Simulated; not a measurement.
Start from C in the diamond structure (space group Fd-3m, No. 227).

```yaml
crystal:
  lattice:
    - [0.00000, 1.78581, 1.78581]
    - [1.78581, 0.00000, 1.78581]
    - [1.78581, 1.78581, 0.00000]
  atoms:
    - { symbol: C, position: [0.50000, 0.50000, 0.50000] }
    - { symbol: C, position: [0.75000, 0.75000, 0.75000] }
```

Cartesian axes are those of the cell as printed.

Computed with plane-wave PAW DFT at the PBE level (unnamed code 420 eV), without spin-orbit coupling, earlier PAW set.

Strains are applied to the cell and any free atomic positions relax; under biaxial strain the out-of-plane vector relaxes too; under stress the whole cell relaxes.

One change was made to it. Results:

The energy rises by 1.1 meV/atom; the valley order (the lowest conduction-band minima on the path, energy above the VBM, named in the base's zone) changes from a point along ⟨100⟩, about 1.2 Å⁻¹ from Γ 4.13 eV to a point along [010], about 1.3 Å⁻¹ from Γ 4.01 eV; a point along [100], about 1.3 Å⁻¹ from Γ 4.21 eV.

**Question.** Name the change that was made.
A) biaxial strain −1.12 %, plane normal [110], relaxed out of plane
B) uniaxial stress, 8 GPa tension along x
C) uniaxial strain ε_yy = +5.58 %
D) strain tensor (xx, yy, zz, yz, xz, xy) = (+1.30, −0.58, +1.39, −0.64, −0.64, +0.30) %
E) biaxial strain −4.85 %, plane normal [111], relaxed out of plane

**Answer.** B, uniaxial stress, 8 GPa tension along x. For comparison, the valley order in the other runs: biaxial strain −1.12 %, plane normal [110], relaxed out of plane gives a point along [001], about 1.3 Å⁻¹ from Γ 3.99 eV; a point along [100], about 1.2 Å⁻¹ from Γ 4.19 eV; strain tensor (xx, yy, zz, yz, xz, xy) = (+1.30, −0.58, +1.39, −0.64, −0.64, +0.30) % gives a point along [010], about 1.2 Å⁻¹ from Γ 3.59 eV; a point along [100], about 1.2 Å⁻¹ from Γ 4.03 eV; a point along [001], about 1.3 Å⁻¹ from Γ 4.06 eV; Γ 5.00 eV; uniaxial strain ε_yy = +5.58 % gives a point along [100], about 1.3 Å⁻¹ from Γ 3.34 eV; a point along [010], about 1.3 Å⁻¹ from Γ 4.56 eV; biaxial strain −4.85 %, plane normal [111], relaxed out of plane gives a point along [010], about 1.5 Å⁻¹ from Γ 4.01 eV; Γ 4.50 eV.

The levels and masses belong to the bands next to the band gap. Beyond what the load breaks, stability against distortions was not tested.
